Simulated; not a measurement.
The parent structure is BN in the h-BN type structure (space group P6_3/mmc, No. 194; layered, stacked along the Cartesian z axis).

```xyz
4
Lattice="2.5064 0.0000 0.0000 -1.2532 2.1706 0.0000 0.0000 0.0000 6.6147" Properties=species:S:1:pos:R:3 pbc="T T T"
B      0.0000     1.4471     1.6537
B      1.2532     0.7235     4.9610
N      0.0000     1.4471     4.9610
N      1.2532     0.7235     1.6537
```

Cartesian axes are those of the cell as printed.

Method: PBE-D3(BJ), no spin-orbit coupling.

Base values:

* **Smallest direct gap**: 4.64 eV

Now apply this change: a pure shear with ε_xy = ε_yx = 0.0320, atoms relaxed at fixed cell.

What happens to the stress?

The stress (xx, yy, zz, yz, xz, xy; compression positive) amounts to (0.20, 1.51, -0.05, 0.00, 0.00, -21.75) GPa.

What happens to the largest internal atomic displacement?

The largest internal atomic displacement comes out as 0.066 Å.

Estimate the effect on the valley order.

The valley order (the lowest conduction-band minima on the path, energy above the VBM, named in the base's zone) is M (1/2, 0, 0) 3.98 eV; M (0, 1/2, 0) 4.16 eV; M (1/2, 1/2, 0) 4.26 eV; Γ 5.11 eV.

What does the calculation give for the smallest direct gap after the change?

The smallest direct gap drops by 0.16 eV, from 4.64 eV to 4.48 eV.

The cells carry an imposed strain or load. No phonon test of stability was made.
